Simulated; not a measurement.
Start of a relaxation of Ta(N,C) alloy cell Ta2CN (rock salt start), prepared with a machine-learned potential:

```
CELL_PARAMETERS angstrom
      0.00001     4.43479     4.43479
      4.50502    -0.07024     4.50504
      4.43477     4.43479     0.00000
ATOMIC_POSITIONS crystal
  Ta 0.00557 0.97990 0.00676
  Ta 0.00633 0.97958 0.50782
  Ta 0.99274 0.52118 0.99318
  Ta 0.99453 0.51972 0.49353
  Ta 0.50778 0.97969 0.00685
  Ta 0.50601 0.98119 0.50661
  Ta 0.49295 0.51958 0.99458
  Ta 0.49214 0.51993 0.49345
  N  0.24940 0.24948 0.24799
  N  0.25004 0.24772 0.75266
  C  0.24984 0.75007 0.24997
  C  0.25088 0.75006 0.75000
  N  0.75331 0.24930 0.24821
  N  0.75010 0.25263 0.74687
  C  0.74928 0.74994 0.25169
  C  0.74911 0.75003 0.74985
```

Computed with PBE (plane waves to 420 eV, PAW). Scalar-relativistic, without spin–orbit coupling; the runs are not spin-polarised. Its k-point mesh 5×5×5, Fermi–Dirac width 0.05 eV.

Held fixed: nothing of the cell; free forces relaxed under 0.03 eV/Å.

Question: What does it relax into, and how much energy is released?

Answer: The energy falls by 0.082 eV, and the end has space group R-3m.

```
CELL_PARAMETERS angstrom
      0.00000     4.46200     4.46199
      4.46064     0.00134     4.46065
      4.46199     4.46200     0.00000
ATOMIC_POSITIONS crystal
  Ta 0.00680 0.97957 0.00681
  Ta 0.00681 0.97957 0.50681
  Ta 0.99319 0.52043 0.99319
  Ta 0.99320 0.52042 0.49319
  Ta 0.50682 0.97957 0.00681
  Ta 0.50681 0.97957 0.50681
  Ta 0.49319 0.52042 0.99320
  Ta 0.49319 0.52042 0.49319
  N  0.25000 0.25000 0.25000
  N  0.25000 0.25000 0.75000
  C  0.25000 0.75001 0.24999
  C  0.25000 0.75000 0.75000
  N  0.75000 0.25000 0.25000
  N  0.75000 0.25000 0.75000
  C  0.75000 0.74999 0.25000
  C  0.75000 0.75000 0.75000
```
